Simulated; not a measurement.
The slab is beta-cristobalite SiO2(111) with single silanols, 2x2 cell, lowest Si atoms H-capped and held; cell 10.3 x 10.3 Å at 60°; in-plane lattice constant set by hand; about 7 Å thick over the host's atoms, 24 atoms held. Level of theory: PBE-D3(BJ) (plane waves to 420 eV, PAW). Sampling: 1x1x1 k points. The slab states were run without spin polarisation. Results hold for this slab, coverage and mesh. Energies are static: no zero-point or thermal part. Each state was relaxed from one prepared geometry.

One BCl3 a cell is brought to beta-cristobalite SiO2(111) with single silanols. Relaxed result near the molecule:

```csv
atom,x (Å),y (Å),z (Å)
Si(12),7.524,4.540,7.575
H(49),5.320,8.141,9.744
O(50),7.747,4.247,9.271
H(51),7.281,3.480,9.662
H(53),12.094,4.224,9.821
H(55),9.438,8.181,9.570
B(a0),8.107,5.234,10.478
Cl(a1),7.227,4.505,11.888
Cl(a2),7.480,6.926,10.015
Cl(a3),9.923,5.271,10.661
```

Question: What is the adsorption energy against the free BCl3 and the slab before, and how much of it is dispersion?

Answer: -0.63 eV (negative: bound); the D3 term gives -0.44 eV of it. Bonds to the surface: O(50)-B(a0) 1.60 Å.

The cristobalite slab is an idealised model of a hydroxylated silica surface, not a relaxed bulk phase.
